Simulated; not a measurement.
**HgSe with two functionals, isotropic strain +2.47 %**

The parent structure is HgSe in the zinc blende structure (space group F-43m, No. 216; a = 6.260 Å).

(Cell as relaxed with PBE.)

Levels (PAW): PBE (420 eV, no spin-orbit coupling); r2SCAN (500 eV, scalar-relativistic without spin-orbit coupling).

Each level relaxes its own structure.

```tsv
base	PBE	r2SCAN
volume per atom	30.66 Å³	29.55 Å³
lattice parameter a	6.260 Å	6.183 Å
band gap	zero	zero
```

One thing is altered: an isotropic linear strain of +2.47 %; the atoms relax in the strained cell.

| quantity | PBE | r2SCAN |
|---|---|---|
| pressure | -2.6 GPa | (withheld) |
| energy relative to the base (free energy F) | +20 meV/atom | (withheld) |
| band gap | zero | (withheld) |

**Question.** Given the PBE results, estimate those of r2SCAN.

**Answer.** 
- pressure, r2SCAN: -3.1 GPa
- energy relative to the base (free energy F), r2SCAN: +23 meV/atom
- band gap, r2SCAN: zero

PBE's pressure lies 0.5 GPa above r2SCAN's; PBE's energy relative to the base lies 2.8 meV/atom below r2SCAN's; the two agree on the band gap. Neither level is exact; r2SCAN is the comparison here, not a measurement.

Spin-orbit coupling, missing from the scalar runs, can matter with Hg. Whether these cells are dynamically stable was not tested. The final runs are not spin-polarised. A zero or small gap of HgSe can be the functional's error rather than a property of the material.
